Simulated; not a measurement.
Consider the following.

```xyz
6
Lattice="3.5005 0.0000 0.0000 1.7502 3.0315 0.0000 0.0000 0.0000 25.4821" Properties=species:S:1:pos:R:3 pbc="T T T"
Te     1.7502     1.0105     7.5001
Mo     3.5005     2.0210     9.3164
Te     1.7502     1.0105    11.1347
Te     3.5005     2.0210    14.3474
Mo     1.7502     1.0105    16.1658
Te     3.5005     2.0210    17.9820
```

A single point on MoTe2 with a change (2 layers), its geometry relaxed with PBE-D3(BJ).

All numbers come from PBE, PAW, 420 eV (with spin-orbit coupling). Settings: 11×11×1 k-points, 0.05 eV Fermi–Dirac smearing. The cell is a slab with vacuum along z.

Predict the gap character, band gap and valence-band top at Γ.


- Gap character = indirect, Γ → K–Γ (44 % along)
- Band gap = 0.83 eV
- Valence-band top at Γ (three highest Kramers pairs, from the VBM) = 0.00, -0.82, -0.86 eV

Single points use the geometry relaxed with PBE-D3(BJ). No phonon test of stability was made. The cell was made from MoTe2 in the 2H-MoS2 type structure (space group P6_3/mmc, No. 194; layered, stacked along the Cartesian z axis) by this change: a free-standing slab of 2 layers (6 atoms, 3 a layer) is cut normal to the stacking axis, with 15 Å of vacuum and the in-plane cell relaxed.
